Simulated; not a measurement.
Functionals compared on the (110) surface of LaB6 in its 1x1 cell (cut with top plane 2 B, bottom plane 2 B), outermost plane spacing 0.88 Å in the ideal cut, in the program (plane waves, PAW). The structure was relaxed with PBE; the other rows are single points on it, each with its references at the same level. Cutoff 420 eV (500 eV for r2SCAN).

Set-up: 28 atoms, B24La4, 10.6 Å thick at the start; mesh 9x7x1; 0.1 eV smearing; dipole correction on; all atoms relaxed; start symmetry kept, larger cells not searched; no spin, no spin-orbit, no U. These notes are the PBE run's.

```tsv
functional	surface energy (J/m²)	work function of the top face (eV)	rough cost of the single point
PBE	2.78	4.89	–
LDA	3.17	5.11	about 90 core-seconds (a rough figure)
PBEsol	3.03	4.93	about 80 core-seconds (a rough figure)
RPBE	2.58	4.79	about 90 core-seconds (a rough figure)
r2SCAN	[?]	[?]	around 4 core-minutes (rough)
```

Question: What belongs in the gaps?

Answer: 
- r2SCAN, surface energy (J/m²): 2.90
- r2SCAN, work function of the top face (eV): 4.99

The program is a code for electronic structure.
